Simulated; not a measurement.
**Band gap of SnO₂ (P4₂/mnm, No. 136, 6 atoms in the cell; start mp-550172) at several levels of theory**

No measured value is used here.

```json
[
 {"level (code)": "LDA", "value (eV)": "1.16", "cell (Å³/atom)": "11.86"},
 {"level (code)": "PBE", "value (eV)": "0.68", "cell (Å³/atom)": "12.58"},
 {"level (code)": "PBEsol", "value (eV)": "0.92", "cell (Å³/atom)": "12.18"},
 {"level (code)": "r²SCAN+SOC", "value (eV)": "___", "cell (Å³/atom)": "12.18"},
 {"level (code)": "PBE0", "value (eV)": "3.46", "cell (Å³/atom)": "12.18"},
 {"level (code)": "r²SCAN0", "value (eV)": "___", "cell (Å³/atom)": "12.18"},
 {"level (code)": "G0W0@PBEsol", "value (eV)": "2.71", "cell (Å³/atom)": "12.17"}
]
```

**Question.** Complete the blanks.

**Answer.** 
- r²SCAN+SOC, value (eV): 1.69 (direct)
- r²SCAN0, value (eV): 3.94

Computed values are for a static lattice. Levels without +SOC have no spin–orbit coupling; where heavier elements are present it shifts gaps, mostly down, and can invert bands.  LDA, PBE, PBEsol: the gap is read on the k mesh or supercell of the run alone and can be too large. LDA, PBE, PBEsol: the relaxation could not lower the start's symmetry, so the cell can be a saddle point above a distorted one. G0W0@PBEsol: filled d or f shells below the valence bands can shift G0W0 gaps through exchange with them, which wasn't tested here. Values are at the PBEsol cell; LDA at the level's own relaxed cell; PBE at the level's own relaxed cell; PBEsol at the level's own equilibrium cell. Cutoffs and k meshes differ between the levels. The program's density-functional and Hartree–Fock values are scalar-relativistic unless marked +SOC, with PAW data made under PBE.

A start named mp-… is a Materials Project structure, which need not be a measured phase.
